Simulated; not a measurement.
# Worked sum: energy of one spin order of rock-salt NiO over another

Subject: the energy of rock-salt NiO with antiparallel moments (A) over the ferromagnet (B). The value is E(A) − E(B), in meV per atom.

A: NiO (a barely distorted rock-salt supercell, P1), 64 atoms in the cell; metallic (partly filled levels) with PBE; spin state with PBE: moments up on 16 and down on 16 atoms, net moment 0.3 μB a cell. Conventional cell: a = 8.4149 Å, b = 8.4161 Å, c = 8.4163 Å, α = 90.04°, β = 90.01°, γ = 90.02°.

B: NiO (rock salt, Fm-3m), 2 atoms in the cell; metallic (partly filled levels) with PBE; spin state with PBE: net moment 1.8 μB a cell.
```xyz
2
Lattice="0.0000 2.1087 2.1087 2.1087 0.0000 2.1087 2.1087 2.1087 0.0000" Properties=species:S:1:pos:R:3 pbc="T T T"
Ni     0.0000     0.0000     0.0000
O      2.1087     2.1087     2.1087
```

Method: PAW, neutral cells at 0 K with nuclei at rest, on structures from PBE. The program runs with its PAW set soft_1. Other levels take these structures. The lattices are those relaxed with PBE, so at other levels the solids can be strained, which adds to the spread. Larger cells are relaxed from a start prepared with the learned potential CHGNet, on a coarser mesh till forces fall under 0.03 eV/Å, which some starts already meet. A dispersion term (D3(BJ), or D4 for r2SCAN) was computed beside these levels and is taken off wherever the name lacks it. Space groups of crystals are read within 0.01 Å. The d electrons get no Hubbard U. No search over spin orders was made beyond those shown. Where moments are parallel, another order may lie lower. No phonons were computed, so the higher form may be unstable once its symmetry is let go. The spin orders are those of the cells' starts and needn't be lowest; A's is not the type II order of real NiO, which is an insulator. Both cells are rock salt, so the difference is essentially all magnetic.

Total energies of the cells in eV, at zero smearing width. They compare only within one column; the weights balance every element.

| cell | atoms | weight | PBE | PBE+D3(BJ) |
|---|---|---|---|---|
| A: NiO (rock salt, antiparallel moments) | 64 | +1 | -204986.18695 | -205002.89827 |
| B: NiO (rock salt) | 2 | −32 | -6405.68001 | -6406.19927 |

PBE: (-204986.18695) − 32 × (-6405.68001) = -4.427 eV; dividing by 64 atoms gives -69 meV/atom.

PBE+D3(BJ): (-205002.89827) − 32 × (-6406.19927) = -4.521 eV; dividing by 64 atoms gives -71 meV/atom.
